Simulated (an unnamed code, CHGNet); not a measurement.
For corundum In2O3 (high-pressure phase), the machine-learned potential CHGNet 0.3.0 (trained on PBE and PBE+U data) gives:

| Quantity | Value |
|---|---|
| equilibrium lattice constant a | 5.569 Å |
| lattice parameter c | 14.814 Å |

What does r²SCAN+rVV10 (PAW; the unnamed code) give for the same quantities?


- lattice constant a: 5.498 Å (shrinks by 1.3 %)
- lattice parameter c: 14.489 Å (drops by 2.2 %)

Changes are worked out from the printed values.

Unless a cell is named, each level is at its own relaxed cell (CHGNet 0.3.0 13.26, r²SCAN+rVV10 12.64 Å³/atom).

The unnamed code's density-functional and Hartree–Fock values are scalar-relativistic unless marked +SOC, with PAW data made under PBE.
